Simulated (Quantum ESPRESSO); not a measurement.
# Short convergence ladders for C (P-3m1, 4 atoms in the cell)

```
CELL_PARAMETERS angstrom
      2.46360     0.00000     0.00000
     -1.23180     2.13354     0.00000
      0.00000     0.00000    24.20636
ATOMIC_POSITIONS crystal
  C  0.00000 0.00000 0.57047
  C  0.00000 0.00000 0.42953
  C  0.33333 0.66667 0.42952
  C  0.66667 0.33333 0.57048
```

Base method: LDA (PZ), GBRV 1.5 ultrasoft (LDA) pseudopotentials (plane waves; Quantum ESPRESSO).

Base settings: ecutwfc = 40 Ry; ecutrho = 200 Ry; occupations = smearing; smearing = gauss; degauss = 0.0073499 Ry; potentials = {C: c_lda_v1.2.uspp.F.UPF}; K_POINTS = automatic 5 5 1 0 0 0; conv_thr = 1e-08 Ry; mixing_beta = 0.3.

**Zone-centre phonons against the cutoff**

In this ladder: occupations = fixed; smearing = default; degauss = default; nbnd = 12; ph.x.tr2_ph = 1e-14; ph.x.fildyn = dyn.G; ph.x.epsil = true; dynmat.x.fildyn = dyn.G; dynmat.x.asr = simple. Moved along: ecutrho.

The mesh stays at the base's, so the ladder's end is converged at best in this setting alone.

Frequencies are those of the unrelaxed cell, without the LO-TO term of polar crystals.

The cell is AB-stacked bilayer graphene with vacuum, a semimetal whose bands touch at K. The 5 x 5 x 1 mesh misses K, so fixed occupations see a false gap. The ε∞ below hangs on that mesh and on the vacuum in the cell: it shows the effect of the cutoff alone and is no property of the material.

Only quantities that move along the ladder and can be compared are tabulated.

```tsv
ecutwfc	highest zone-centre frequency (cm⁻¹)	lowest optical frequency (cm⁻¹)	mean ε∞
20 Ry	1612.3	31.2	3.766
24 Ry	1611.2	39.0	3.780
28 Ry	1608.9	32.4	3.786
34 Ry	1608.7	32.2	3.787
40 Ry	1609.8	32.1	3.786
60 Ry	1610.3	32.3	3.785
```

Coarsest ecutwfc that holds the lowest optical frequency within 2 cm⁻¹ of the last step, with all finer ones: 28 Ry; the step before is off by 6.7 cm⁻¹.

Coarsest ecutwfc that holds the highest zone-centre frequency within 1 cm⁻¹: not settled: the last two steps still differ by 0.5 cm⁻¹, over half the tolerance, so the ladder does not show it.

Coarsest ecutwfc that holds the mean ε∞ within 0.01 of the last step, with all finer ones: 24 Ry; the step before is off by 0.020.

**The force threshold of a relaxation**

On C (P3m1, 4 atoms in the cell): one atom moved by 0.15 angstrom.

In this ladder: calculation = relax; tprnfor = default; tstress = default.

The mesh stays at the base's, so the ladder's end is converged at best in this setting alone.

Only quantities that move along the ladder and can be compared are tabulated.

| forc_conv_thr | free energy less the last step's (meV/atom) | largest force left (eV/Å) | relaxation steps |
|---|---|---|---|
| 0.0078 Ry/bohr | 1.82 | 0.0245 | 3 |
| 0.0019 Ry/bohr | 1.82 | 0.0245 | 3 |
| 0.00078 Ry/bohr | 0.00 | 0.0155 | 15 |
| 0.00019 Ry/bohr | 0.00 | 0.0039 | 19 |

Coarsest forc_conv_thr that holds the free energy within 1 meV/atom of the last step, with all finer ones: 0.00078 Ry/bohr; the step before is off by 1.8 meV/atom.

Coarsest forc_conv_thr that holds the largest force left within 0.01 eV/Å: not settled: the last two steps still differ by 0.012 eV/Å, over half the tolerance, so the ladder does not show it.

Two neighbours can agree and both be off: 0.0078 Ry/bohr and 0.0019 Ry/bohr differ by 0.00 meV/atom in the free energy, yet lie about 1.8 meV/atom from the last step.

On the base run: the starting cell comes from a database of computed structures (which also holds hypothetical and non-ambient phases and stackings), without a prior relaxation at this level. Its lattice was rescaled by up to half a per cent.

Left out of this page: 1 run of the series failed or unconverged.
